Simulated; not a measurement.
System: SbSI (within 0.1 Å of Pnma, No. 62, 12 atoms in the cell; start mp-973217). Method: HSE06 (PAW).

Run with plane-wave cutoff 460 eV, 4×6×2 k mesh (along the axes of the cell as run), Fermi–Dirac smearing 0.01 eV, scalar-relativistic PAW data made under PBE.

Cell (relaxed with PBEsol):

```yaml
crystal:
  lattice:
    - [9.41786, 0.00000, 0.00675]
    - [0.00000, 4.04506, 0.00000]
    - [-0.02398, 0.00000, 10.15114]
  atoms:
    - { symbol: Sb, position: [0.08033, 0.75000, 0.86217] }
    - { symbol: Sb, position: [0.91967, 0.25000, 0.13783] }
    - { symbol: Sb, position: [0.41966, 0.75000, 0.36188] }
    - { symbol: Sb, position: [0.58034, 0.25000, 0.63812] }
    - { symbol: S, position: [0.84584, 0.75000, 0.97863] }
    - { symbol: S, position: [0.15416, 0.25000, 0.02137] }
    - { symbol: S, position: [0.65408, 0.75000, 0.47915] }
    - { symbol: S, position: [0.34592, 0.25000, 0.52085] }
    - { symbol: I, position: [0.05898, 0.75000, 0.33084] }
    - { symbol: I, position: [0.94102, 0.25000, 0.66916] }
    - { symbol: I, position: [0.44075, 0.75000, 0.83060] }
    - { symbol: I, position: [0.55925, 0.25000, 0.16940] }
```

Q: What does this level give for the band gap, smallest direct gap on the k points sampled and direct gap at Γ?

A: 
band gap: 2.03 eV (on the SCF k mesh)
smallest direct gap on the k points sampled: 2.18 eV
direct gap at Γ: 2.27 eV

Note: cell and atoms aren't relaxed at this level (pressure 0.7 GPa).

Spin–orbit coupling is not included.

Static lattice: no zero-point or thermal effects.

Cost on a shared machine: about 19 core-minutes (a rough figure).

A start named mp-… is a Materials Project structure, which need not be a measured phase.
